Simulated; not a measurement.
Terminations of the (000-1) surface of 4H silicon carbide (C plane on top), measured from the surface 'H on every top atom'. Atoms come from or go to: Ag: fcc Ag, Al: fcc Al, Au: fcc Au, Bi: rhombohedral Bi, C: graphite, H: ½ H2(g), N: ½ N2(g), Sb: rhombohedral Sb, Si: silicon, Sn: beta tin. ΔE is the energy of forming the row's surface from that one (negative: more stable at these reservoirs); the vacuum level's shift is aligned on the shared bottom. No zero-point or thermal terms. These are constructed structures in small cells; real faces may alloy, dewet or reconstruct in larger ones, and not all known structures of the face are among them. Slabs of about 11 Å, Fermi-Dirac smearing of 0.025 eV. Bottom of the slabs: H caps. Relaxed from the named starts with such symmetry as they have, on meshes of like density; energies extrapolated to zero smearing; spin only where a row says so; no spin-orbit coupling, no U. Brackets mark spin-polarised runs, whose order is one that fits the cell. Where a second, spin-polarised start was run, the lower counts. A dash marks a value that is undefined for that row (no clear gap, or no work function of a gapped slab) or was not read reliably on its mesh.

The numbers are results of PBE (plane waves to 420 eV, PAW), not measurements.

| surface | atoms added per 1x1 | ΔE per 1x1 (eV) | slab gap (eV) | shift of the vacuum level (eV) | work function (eV) |
|---|---|---|---|---|---|
| NH2 on every top atom | +1 H, +1 N | 0.56 | – | 1.16 | – |
| relaxed from the ideal C-terminated 1x1 [spin, 1.0 μB a cell] | -1 H | 2.10 | – | 1.76 | – |
| (√3x√3)R30° Bi adatom at T4 | +0.333 Bi, -1 H | 1.43 | 1.90 | -0.38 | – |
| (√3x√3)R30° Au adatom at T4 | +0.333 Au, -1 H | … | – | 0.85 | 4.51 |
| 2x2 C adatom at H3 | +0.25 C, -1 H | 2.47 | – | 2.19 | – |
| Si trimer, 2x2 | -1 H, +0.75 Si | … | – | 1.43 | 5.15 |
| 2x2 Si adatom at T4 | -1 H, +0.25 Si | 1.89 | – | 1.62 | – |
| (√3x√3)R30° Sb adatom at H3 | -1 H, +0.333 Sb | 1.45 | 1.73 | 0.36 | – |
| H on every top atom | none | 0.00 | – | 0.00 | – |
| (√3x√3)R30° Sn adatom at T4 [spin, 0.9 μB a cell] | -1 H, +0.333 Sn | 1.57 | – | 0.68 | – |
| (√3x√3)R30° Ag adatom at T4 | +0.333 Ag, -1 H | … | – | 0.08 | 3.87 |
| (√3x√3)R30° Al adatom at H3 | +0.333 Al, -1 H | 1.32 | 1.44 | 0.26 | – |

Task: Fill in the missing entries.

Result: 
- (√3x√3)R30° Au adatom at T4, ΔE per 1x1 (eV): 2.49
- Si trimer, 2x2, ΔE per 1x1 (eV): 1.72
- (√3x√3)R30° Ag adatom at T4, ΔE per 1x1 (eV): 2.41
